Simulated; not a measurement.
Sn: response to strain

The reference is Sn (space group I4_1/amd, No. 141; a = 5.9470 Å, c = 3.2123 Å). Axes: x, y, z lie along a, b, c of the conventional cell.

Strains are applied to the cell and any free atomic positions relax; under biaxial strain the out-of-plane vector relaxes too.

Computed with PBE/PAW, without spin-orbit coupling.

Notes on the quantities. energy relative to the base: free energy F; pressure: mean of the normal stresses, compression positive.

| case | energy relative to the base | shortest interatomic distance | pressure |
|---|---|---|---|
| base | 0 meV/atom | 3.080 Å | 0.0 GPa |
| biaxial strain −4.59 %, plane normal [001], relaxed out of plane | +40 meV/atom | 2.958 Å | 3.4 GPa |
| biaxial strain −4.45 %, plane normal [001], relaxed out of plane | +37 meV/atom | 2.962 Å | 3.3 GPa |
| biaxial strain −3.35 %, plane normal [001], relaxed out of plane | ? | ? | ? |
| biaxial strain +2.00 %, plane normal [001], relaxed out of plane | +6.9 meV/atom | 3.135 Å | -1.3 GPa |
| biaxial strain +2.19 %, plane normal [001], relaxed out of plane | +8.2 meV/atom | 3.141 Å | -1.3 GPa |
| uniaxial strain ε_xx = +1.31 % | +0.9 meV/atom | 3.098 Å | -0.6 GPa |
| uniaxial strain ε_xx = +4.28 % | +10 meV/atom | 3.142 Å | -1.8 GPa |
| uniaxial strain ε_zz = −0.37 % | +0.1 meV/atom | 3.079 Å | 0.2 GPa |
| tensor shear ε_yz = −2.17 % | +3.5 meV/atom | 3.071 Å | 0.1 GPa |

Problem. Some entries are withheld; estimate them.

Solution. 
- biaxial strain −3.35 %, plane normal [001], relaxed out of plane, energy relative to the base: +21 meV/atom
- biaxial strain −3.35 %, plane normal [001], relaxed out of plane, shortest interatomic distance: 2.989 Å
- biaxial strain −3.35 %, plane normal [001], relaxed out of plane, pressure: 2.6 GPa

A biaxial case was relaxed in a doubled cell and then solved in the primitive one. Without a gap, meshes like the base's 16×16×16 leave anisotropic stresses uncertain by several tenths of a GPa, and small strain energies with them. No phonon test of stability was made.
